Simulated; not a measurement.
## ZnCu2SnS4: response to strain

Consider ZnCu₂SnS₄ (space group I-4, No. 82; a = 5.414 Å, c = 10.823 Å). Axes: x, y, z lie along a, b, c of the conventional cell.

Strains are applied to the cell and any free atomic positions relax; under biaxial strain the out-of-plane vector relaxes too.

Method: r2SCAN (PAW; 500 eV plane waves; spin-orbit coupling left out), earlier PAW set.

```json
[
 {"biaxial strain, plane normal [001], relaxed out of plane (%)": "0", "band gap (eV)": "0.47"},
 {"biaxial strain, plane normal [001], relaxed out of plane (%)": "0.88", "band gap (eV)": "?"},
 {"biaxial strain, plane normal [001], relaxed out of plane (%)": "1.23", "band gap (eV)": "0.42"},
 {"biaxial strain, plane normal [001], relaxed out of plane (%)": "4.26", "band gap (eV)": "0.30"}
]
```

Task: Fit E_g = E₀ + Dε (ε in %) to the rows shown and predict the withheld row.

Result: Least squares on the printed values gives E₀ = 0.47 eV, D = -39.8 meV per % of strain (largest residual 0.00 eV); this predicts 0.43 eV, and the run gives 0.43 eV, in agreement.

Whether these cells are dynamically stable was not tested. All final runs are without spin polarisation. A zero or small gap of ZnCu2SnS4 under biaxial strain +4.26 %, plane normal [001], relaxed out of plane can be the functional's error rather than a property of the material.
